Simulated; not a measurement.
Sb_S (monolayer 1T SnS2 host)

Level of theory: PBE, PAW (plane waves to 420 eV). Set-up: 48-site cell; 3×3×1 Γ-centred k-points; start: the S site; no spin–orbit coupling; only the neutral state was run.

Neighbours after relaxation, in Å: of the Sb atom: Sn 2.93, Sn 2.93, Sn 2.94.

```csv
charge,moment (μB),largest move off a lattice site (Å)
0,1.0,0.52
```

All states together cost around 100 core-minutes (rough).
